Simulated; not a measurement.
Start of a relaxation of (Zn,Cd)Se alloy cell CdZnSe2 (wurtzite start), prepared with a machine-learned potential:

```yaml
crystal:
  lattice:
    - [8.37405, 0.00000, 0.00000]
    - [0.00000, 7.30584, 0.00000]
    - [0.00000, 0.00000, 6.95184]
  atoms:
    - { symbol: Cd, position: [0.00000, 0.33079, 0.00814] }
    - { symbol: Cd, position: [0.50000, 0.33079, 0.00814] }
    - { symbol: Zn, position: [0.25000, 0.84125, 0.99718] }
    - { symbol: Zn, position: [0.75000, 0.84125, 0.99718] }
    - { symbol: Zn, position: [0.25000, 0.15876, 0.49718] }
    - { symbol: Zn, position: [0.75000, 0.15876, 0.49718] }
    - { symbol: Cd, position: [0.50000, 0.66920, 0.50814] }
    - { symbol: Cd, position: [0.00000, 0.66920, 0.50814] }
    - { symbol: Se, position: [0.00000, 0.31850, 0.39110] }
    - { symbol: Se, position: [0.50000, 0.31850, 0.39110] }
    - { symbol: Se, position: [0.25000, 0.84796, 0.35558] }
    - { symbol: Se, position: [0.75000, 0.84796, 0.35558] }
    - { symbol: Se, position: [0.25000, 0.15204, 0.85558] }
    - { symbol: Se, position: [0.75000, 0.15204, 0.85558] }
    - { symbol: Se, position: [0.50000, 0.68150, 0.89110] }
    - { symbol: Se, position: [0.00000, 0.68150, 0.89110] }
```

All values below come from PBE (plane waves to 420 eV, PAW). Scalar-relativistic, without spin–orbit coupling. Its k-point mesh 3×4×4, Fermi–Dirac width 0.01 eV.

Held fixed: nothing of the cell; free forces relaxed under 0.03 eV/Å.

**Question.** What does it relax into, and how much energy is released?

**Answer.** The energy falls by 0.017 eV, and the end has space group Pmc2_1, which the start had and the run cannot lower.

```yaml
crystal:
  lattice:
    - [8.39063, 0.00000, 0.00000]
    - [0.00000, 7.32211, 0.00000]
    - [0.00000, 0.00000, 6.90292]
  atoms:
    - { symbol: Cd, position: [0.00000, 0.32955, 0.00316] }
    - { symbol: Cd, position: [0.50000, 0.32955, 0.00316] }
    - { symbol: Zn, position: [0.25000, 0.83914, 0.99842] }
    - { symbol: Zn, position: [0.75000, 0.83914, 0.99842] }
    - { symbol: Zn, position: [0.25000, 0.16086, 0.49842] }
    - { symbol: Zn, position: [0.75000, 0.16086, 0.49842] }
    - { symbol: Cd, position: [0.50000, 0.67045, 0.50316] }
    - { symbol: Cd, position: [0.00000, 0.67045, 0.50316] }
    - { symbol: Se, position: [0.00000, 0.31961, 0.39092] }
    - { symbol: Se, position: [0.50000, 0.31961, 0.39092] }
    - { symbol: Se, position: [0.25000, 0.84925, 0.35949] }
    - { symbol: Se, position: [0.75000, 0.84925, 0.35949] }
    - { symbol: Se, position: [0.25000, 0.15075, 0.85949] }
    - { symbol: Se, position: [0.75000, 0.15075, 0.85949] }
    - { symbol: Se, position: [0.50000, 0.68039, 0.89092] }
    - { symbol: Se, position: [0.00000, 0.68039, 0.89092] }
```
